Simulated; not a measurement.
Start of a relaxation of (Co,Ni)Si alloy cell Co3NiSi4 (FeSi (B20) type start), prepared with a machine-learned potential:

```
CELL_PARAMETERS angstrom
      4.45320     0.00254     4.45397
      0.00291     4.45335     4.45361
     -0.00293    -4.45410     4.45436
ATOMIC_POSITIONS crystal
  Co 0.85586 0.06991 0.42771
  Co 0.85902 0.57306 0.92377
  Co 0.63829 0.28739 0.93096
  Co 0.64727 0.77834 0.42701
  Ni 0.35861 0.57042 0.70717
  Co 0.35537 0.07383 0.21703
  Co 0.14609 0.06652 0.92623
  Ni 0.14039 0.57128 0.42992
  Si 0.15216 0.42140 0.07918
  Si 0.15243 0.93189 0.57937
  Si 0.34827 0.22678 0.57917
  Si 0.34681 0.73747 0.08000
  Si 0.65264 0.92692 0.76942
  Si 0.66709 0.41957 0.25590
  Si 0.84151 0.41847 0.58253
  Si 0.83819 0.92675 0.08463
```

Method: PBE (plane waves to 420 eV, PAW). No spin–orbit coupling; the runs are not spin-polarised. Its k-point mesh 7×6×6, Fermi–Dirac width 0.05 eV.

Held fixed: nothing of the cell; free forces relaxed under 0.03 eV/Å.

### Question
What does it relax into, and how much energy is released?

### Answer
The energy falls by 0.055 eV, and the end has space group P1.

```
CELL_PARAMETERS angstrom
      4.44601     0.00857     4.45072
      0.00571     4.44996     4.45358
     -0.00576    -4.44429     4.44791
ATOMIC_POSITIONS crystal
  Co 0.85299 0.07193 0.42796
  Co 0.85924 0.57237 0.92211
  Co 0.63702 0.28985 0.93062
  Co 0.65015 0.77276 0.42649
  Ni 0.35204 0.57234 0.71743
  Co 0.35228 0.07535 0.22142
  Co 0.14512 0.06827 0.92592
  Ni 0.15044 0.57571 0.42665
  Si 0.15340 0.41791 0.07967
  Si 0.15420 0.92993 0.57811
  Si 0.34577 0.22677 0.57753
  Si 0.34631 0.73862 0.07801
  Si 0.65173 0.92448 0.76777
  Si 0.66478 0.41863 0.26089
  Si 0.84806 0.41957 0.57636
  Si 0.83649 0.92552 0.08307
```
